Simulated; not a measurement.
Start of a relaxation of Ta 2H (hh) (in a parent form that need not be the stable one):

```xyz
2
Lattice="2.9911 0.0000 0.0000 -1.4955 2.5903 0.0000 0.0000 0.0000 4.8844" Properties=species:S:1:pos:R:3 pbc="T T T"
Ta     0.0000     0.0000     0.0000
Ta     0.0000     1.7269     2.4422
```

Method: PBE (plane waves to 420 eV, PAW). Spin–orbit coupling is left out; the runs are not spin-polarised. Its k-point mesh 27×27×24, Fermi–Dirac width 0.1 eV.

Held fixed: nothing of the cell; free forces relaxed under 0.01 eV/Å.

Problem. What does it relax into, and how much energy is released?

Solution. The energy falls by 0.084 eV, and the end has space group P6_3/mmc, which the start had and the run cannot lower.

```xyz
2
Lattice="2.9023 0.0000 0.0000 -1.4511 2.5134 0.0000 0.0000 0.0000 5.1433" Properties=species:S:1:pos:R:3 pbc="T T T"
Ta     0.0000     0.0000     0.0000
Ta     0.0000     1.6756     2.5717
```
